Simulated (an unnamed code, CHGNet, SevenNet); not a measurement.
# Enthalpy of formation of MoSi2 (P6₂22, No. 180, 9 atoms in the cell; start mp-8938; a measured phase of this formula has another space group) at several levels of theory

No measured value is used here.

| level (code) | value (eV/atom) |
|---|---|
| CHGNet 0.3.0 | -0.570 |
| CHGNet-r²SCAN | -0.505 |
| SevenNet-l3i5 | -0.480 |
| LDA (unnamed code) | … |
| PBE-D4 (unnamed code) | … |
| r²SCAN (unnamed code) | -0.441 |
| r²SCAN-D4 (unnamed code) | -0.489 |
| r²SCAN+rVV10 (unnamed code) | -0.467 |

Task: What belongs in the gaps?

Result: 
- LDA (unnamed code), value (eV/atom): -0.562
- PBE-D4 (unnamed code), value (eV/atom): -0.600

CHGNet 0.3.0, CHGNet-r²SCAN, SevenNet-l3i5, LDA, PBE-D4, r²SCAN, r²SCAN-D4, r²SCAN+rVV10: the relaxation could not lower the start's symmetry, so the cell can be a saddle point above a distorted one. CHGNet 0.3.0: the energies of CHGNet 0.3.0 can hold anion corrections fitted to measured formation enthalpies. Each level is taken at its own relaxed cell. The unnamed code's density-functional and Hartree–Fock values are scalar-relativistic unless marked +SOC, with PAW data made under PBE.

Machine-learned potentials (CHGNet 0.3.0, CHGNet-r²SCAN, SevenNet-l3i5) are trained on DFT data: a solid inside that data is no test of them.

A start named mp-… is a Materials Project structure, which need not be a measured phase.
